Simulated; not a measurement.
Spinel CoV2O4, treated with BLYP (PAW).

Run with plane-wave cutoff 520 eV, 12×12×12 k mesh, Fermi–Dirac smearing 0.05 eV, spin-polarised, started from parallel moments but converged to a ferrimagnetic state (V about −1.4 μB, Co about +2.2 μB), scalar-relativistic PAW data made under PBE.

Cell (relaxed at this level):

```
CoV2O4
1.0
    0.00000     4.23667     4.23667
    4.23667     0.00000     4.23667
    4.23667     4.23667     0.00000
V Co O
4 2 8
Direct
  0.62500   0.12500   0.62500
  0.12500   0.62500   0.62500
  0.62500   0.62500   0.12500
  0.62500   0.62500   0.62500
  0.00000   0.00000   0.00000
  0.25000   0.25000   0.25000
  0.38503   0.84490   0.38503
  0.40510   0.86497   0.86497
  0.38503   0.38503   0.84490
  0.86497   0.40510   0.86497
  0.38503   0.38503   0.38503
  0.86497   0.86497   0.86497
  0.84490   0.38503   0.38503
  0.86497   0.86497   0.40510
```
Starting moments (μB, in the order of the record's atoms V V V V Co Co O O O O O O O O): 2.0 2.0 2.0 2.0 3.0 3.0 0.0 0.0 0.0 0.0 0.0 0.0 0.0 0.0.

### Question
Predict the bulk modulus B0 and pressure derivative B′ of the bulk modulus.

### Answer

bulk modulus B0: 166 GPa
pressure derivative B′ of the bulk modulus: 4.3

Note: the magnetic order is the one reached from this single start, not the result of a search or taken from measurement; functionals without U or exact exchange can leave correlated insulators metallic, so the missing gap need not be real.

The program is a code for electronic structure.
